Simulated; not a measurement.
Adsorption energy and surface dipole of F on the (100) surface of silicon (p(2x2) alternately buckled dimers; a constructed slab, bottom: monofluoride dimers), one in a cell of 60 Å², started at the site 'over Si at depth 1.5 Å #2', worked from the runs' numbers; total energies count from the potentials' own zero.

Calculation: PBE (plane waves to 420 eV, PAW).

Set-up: 37 atoms, 11.1 Å thick at the start with caps and adatoms under the adsorbate (thin: gaps and levels are the slab's own); mesh 3x3x1; 0.01 eV smearing; dipole correction on; 16 atoms held, the rest relaxed; no symmetry held; spin-polarised, ending with about 0.3 μB a cell, a value that depends on the mesh; orders that need a larger cell were not tried, no spin-orbit, no U, no dispersion correction. The slab shows no gap over 0.04 eV on its mesh. At the end it is bonded to Si. In PBE it is, or lies within 0.03 eV of, the lowest of the starts that converged.

```
quantity                                                            value
----------------------------------------------------------  -------------
slab with the adsorbate                                     -24386.697 eV
clean slab, same cell and mesh                              -23576.741 eV
reference, ½ F2(g)                                            -805.593 eV
area of the cell                                                 59.84 Å²
change of the step from the bottom to the top vacuum level       0.297 eV
```

Problem. What is the adsorption energy against this reference?

Solution. E(slab + adsorbate) − E(slab) − E(reference) = -4.36 eV, so in this state the adsorbate is more stable than in the reference, at a coverage of 1.67 a nm².

Problem. What dipole does adsorption add to the slab along the outward normal (Helmholtz relation, ε₀ = 0.005526 e/(V·Å))?

Solution. p = −ε₀·A·ΔV = -0.098 e·Å = -0.47 D; its negative end points to the vacuum, which raises the vacuum level.
